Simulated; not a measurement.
IrO$_{2}$ (P4_2/mnm), PBEsol, DFPT electron-phonon coupling, linearised Boltzmann equation: phonon-limited resistivity 7.00 μΩ·cm at 300 K along x (a = (4.47, 0.00, 0.00) Å; b = (0.00, 4.47, 0.00) Å; c = (0.00, 0.00, 3.15) Å), current-weighted mean free path 17.3 nm, Drude plasma energy 4.25 eV.

Question: Estimate the resistivity of a 80 nm square wire with diffuse walls from ρ ≈ ρ₀(1 + 3ℓ/4d).

Answer: 1 + 0.75 × 17.3/80 = 1.16, so ρ ≈ 8.14 μΩ·cm and a line 1 μm long has 12.7 Ω. The formula is the free-electron limit for d well above ℓ; grain boundaries add to it.

Question: What is the classical skin depth at 10 GHz (nonmagnetic, μ₀ = 1.257×10⁻⁶ H/m)?

Answer: δ = √(ρ/(π f μ₀)) = 1330 nm.

Question: What Drude relaxation time do resistivity and plasma energy imply?

Answer: ω_p = 6.46e15 s⁻¹, so τ = 1/(ε₀ ω_p² ρ) = 38.7 fs, a damping ħ/τ of 17.0 meV.

A metal at this level (no band gap). Measured IrO$_{2}$ crystals are several times more resistive at room temperature, so the wire's resistivity, the skin depth and the relaxation time hold for this model and not for real samples. Only scattering by harmonic phonons is included (no impurities, grain boundaries, electron-electron scattering or thermal expansion). Spin-orbit coupling is left out, which matters with elements this heavy. The run warned that the eigensolver left some states short of its tolerance. Halving the electron mesh (20x20x28) moves the resistivity by up to 2 % at 300 K, the mean free path by up to 2 %. Smearing 0.20 eV; phonons on a 3x3x4 q mesh, which this run doesn't test.
